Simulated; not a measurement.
A structure of Si0.375Ge0.625 (zinc blende type, (001) cell of 16 atoms) strained to Si (held in plane at the lattice of Si; the alloy is one fixed pattern in a 16-atom cell, repeated, and so ordered) off equilibrium:

```yaml
crystal:
  lattice:
    - [7.73808, 0.00000, 0.00000]
    - [0.00000, 7.73808, 0.00000]
    - [0.00000, 0.00000, 5.77533]
  atoms:
    - { symbol: Ge, position: [0.00000, 0.00000, 0.00000] }
    - { symbol: Ge, position: [0.00000, 0.50000, 0.00000] }
    - { symbol: Ge, position: [0.50000, 0.00000, 0.00000] }
    - { symbol: Si, position: [0.50000, 0.50000, 0.00000] }
    - { symbol: Ge, position: [0.25000, 0.00000, 0.25000] }
    - { symbol: Si, position: [0.25000, 0.50000, 0.25000] }
    - { symbol: Ge, position: [0.75000, 0.00000, 0.25000] }
    - { symbol: Ge, position: [0.75000, 0.50000, 0.25000] }
    - { symbol: Si, position: [0.25000, 0.25000, 0.50000] }
    - { symbol: Si, position: [0.25000, 0.75000, 0.50000] }
    - { symbol: Ge, position: [0.75000, 0.25000, 0.50000] }
    - { symbol: Ge, position: [0.75000, 0.75000, 0.50000] }
    - { symbol: Si, position: [0.00000, 0.25000, 0.75000] }
    - { symbol: Si, position: [0.00000, 0.75000, 0.75000] }
    - { symbol: Ge, position: [0.50000, 0.25000, 0.75000] }
    - { symbol: Ge, position: [0.50000, 0.75000, 0.75000] }
```

The numbers are results of PBE (plane waves to 420 eV, PAW), not measurements. Scalar-relativistic, without spin–orbit coupling. Its k-point mesh 4×4×6, Fermi–Dirac width 0.01 eV.

Problem. What forces act on the atoms (eV/Å, in the order given), and what is the pressure?

Solution. 
```json
[
 {"atom": "Ge1", "Fx": "0.002", "Fy": "0.000", "Fz": "-0.587"},
 {"atom": "Ge2", "Fx": "0.395", "Fy": "0.000", "Fz": "-0.310"},
 {"atom": "Ge3", "Fx": "-0.001", "Fy": "0.000", "Fz": "0.018"},
 {"atom": "Si4", "Fx": "-0.360", "Fy": "0.000", "Fz": "0.271"},
 {"atom": "Ge5", "Fx": "0.004", "Fy": "0.000", "Fz": "0.570"},
 {"atom": "Si6", "Fx": "0.365", "Fy": "0.000", "Fz": "0.264"},
 {"atom": "Ge7", "Fx": "-0.006", "Fy": "0.000", "Fz": "-0.003"},
 {"atom": "Ge8", "Fx": "-0.402", "Fy": "0.000", "Fz": "-0.285"},
 {"atom": "Si9", "Fx": "-0.371", "Fy": "0.361", "Fz": "0.012"},
 {"atom": "Si10", "Fx": "-0.371", "Fy": "-0.361", "Fz": "0.012"},
 {"atom": "Ge11", "Fx": "0.404", "Fy": "0.002", "Fz": "0.277"},
 {"atom": "Ge12", "Fx": "0.404", "Fy": "-0.002", "Fz": "0.277"},
 {"atom": "Si13", "Fx": "0.369", "Fy": "0.005", "Fz": "-0.278"},
 {"atom": "Si14", "Fx": "0.369", "Fy": "-0.005", "Fz": "-0.278"},
 {"atom": "Ge15", "Fx": "-0.400", "Fy": "0.399", "Fz": "0.020"},
 {"atom": "Ge16", "Fx": "-0.400", "Fy": "-0.399", "Fz": "0.020"}
]
```

Pressure: 2.82 GPa.
